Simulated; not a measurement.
Given:

```xyz
6
Lattice="3.6735 0.0000 0.0000 0.0000 3.6735 0.0000 0.0000 0.0000 20.1951" Properties=species:S:1:pos:R:3 pbc="T T T"
O      0.9184    -0.9184     7.5828
Sr     2.7551     0.9184     7.5373
O      2.7551    -2.7551    10.0976
Sr     4.5919    -0.9184    10.0976
O      4.5919    -4.5919    12.6123
Sr     6.4286    -2.7551    12.6578
```

No spin polarisation.

Level of theory: PBE (PAW, no SOC), earlier PAW set. k-mesh 9×9×1 (Γ-centred); smearing 0.05 eV (Fermi–Dirac). The cell is a slab with vacuum along z.

Predict the band gap and valence-band top at Γ.

The band gap is 2.36 eV. The valence-band top at Γ (three highest levels, from the VBM) is 0.00, 0.00, -0.08 eV.

Whether these cells are dynamically stable was not tested. The cell was made from SrO in the rock salt structure (space group Fm-3m, No. 225) by this change: a free-standing slab of 3 layers (6 atoms, 2 a layer) is cut normal to the z axis, with 15 Å of vacuum and the in-plane cell held at bulk.
